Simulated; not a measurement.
Spinel CdAl2O4, treated with PBE-D4 (PAW).

Settings: plane-wave cutoff 520 eV, 8×8×8 k mesh, Fermi–Dirac smearing 0.01 eV, scalar-relativistic PAW data made under PBE.

On both sides of the equilibrium volume: at 10.391 Å³/atom the pressure is 3.83 GPa and the direct gap at Γ 2.913 eV; at 10.815 Å³/atom they are -3.45 GPa and 2.702 eV. The fitted bulk modulus is 182 GPa.

Problem. Work out the volume deformation potential of this gap and its pressure coefficient, in two ways.

Solution. a_V = dE_g/d ln V = (2.702 − 2.913)/ln(10.815/10.391) = -5.28 eV. Since dP = −B d ln V, dE_g/dP = −a_V/B = 29 meV/GPa. Straight from the pressures: (2.913 − 2.702)/(3.83 − (-3.45)) = 29 meV/GPa. At this level and over this range the gap at Γ widens under pressure.

Spin–orbit coupling is not included.
